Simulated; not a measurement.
Take WSi2 (space group I4/mmm, No. 139; a = 3.211 Å, c = 7.805 Å; relaxed with 0.1 eV smearing) as the base.

Structures relaxed with the program, r2SCAN, PAW, cutoff 500 eV, without spin-orbit coupling.

Base:

Simulated powder pattern, Cu Kα1, λ = 1.54056 Å (kinematic, ideal powder, no thermal factors, no anomalous dispersion; the 8 strongest lines at most, above 2 %, up to 2θ = 90°):

```csv
2θ (°),I/Imax (%),hkl
22.77,49,(002)
30.06,100,(101)
39.66,59,(110)
44.80,84,(103)
46.21,33,(112)
57.33,20,(200)
66.10,23,(211)
75.56,37,(213)
```

One thing is altered: every lattice vector is stretched by 2.24 %; the atoms relax in the strained cell.

### Question
Predict the new powder pattern.

### Answer

Simulated powder pattern, Cu Kα1, λ = 1.54056 Å (kinematic, ideal powder, no thermal factors, no anomalous dispersion; the 8 strongest lines at most, above 2 %, up to 2θ = 90°):

| 2θ (°) | I/Imax (%) | hkl |
|---|---|---|
| 22.26 | 50 | (002) |
| 29.39 | 100 | (101) |
| 38.75 | 60 | (110) |
| 43.76 | 85 | (103) |
| 45.15 | 34 | (112) |
| 55.96 | 21 | (200) |
| 64.47 | 23 | (211) |
| 73.63 | 37 | (213) |

The indices refer to the base's conventional cell; one index is shown for lines that coincide.

Stability against distortions was not tested. All final runs are without spin polarisation.
